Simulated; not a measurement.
Input:

```
ZrO2
1.0
    3.62104     0.00000     0.00000
    0.00000     3.62104    -0.14158
    0.00000    -0.20656     5.28279
Zr O
2 4
Cartesian
  0.00000  -0.11234   0.01710
  1.81052   1.81958   2.55350
  0.00000   1.76003   0.94859
  0.00000   1.68906   3.56628
  1.81052  -0.05278   1.62201
  1.81052  -0.18838   4.28711
```

No spin polarisation.

All numbers come from PBE, no SOC. Settings: 9×9×6 k-points, 0.05 eV Fermi–Dirac smearing.

Predict the stress and space group.

The stress (xx, yy, zz, yz, xz, xy; compression positive) comes out as (0.46, 3.48, 2.44, 0.60, 0.00, 0.00) GPa and the space group is P2_1/m (No. 11).

The cells carry an imposed strain or load. Whether these cells are dynamically stable was not tested. The cell was made from ZrO2 (space group P4_2/nmc, No. 137) by this change: tensor shear ε_yz = −3.91 %. This is not the structure that ZrO2 has at room temperature and ambient pressure.
